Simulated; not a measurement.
Si: element substitutions

Take Si (space group Ia-3, No. 206; a = 6.659 Å) as the base.

Each row replaces one element on all its sites; cell and atoms are relaxed.

Level of theory: PBE (plane waves to 420 eV, PAW, no spin-orbit coupling).

Base values:

```
Quantity           Result
---------------  --------
Volume per atom  18.45 Å³
```

**Question.** The aim is a volume per atom between 15.26 Å³ and 16.85 Å³. Which of these changes reaches it?
A) Si → Cu
B) Si → Pt
C) Si → Pb

**Answer.** A, Si → Cu. It gives 16.02 Å³; Si → Pt gives 20.81 Å³; Si → Pb gives 39.36 Å³. Changes not listed may reach it too

Swap products start from the parent's structure and symmetry; they can be hypothetical, and stability was not tested. All runs, the base included, were without spin polarisation.

The program is a first-principles code.
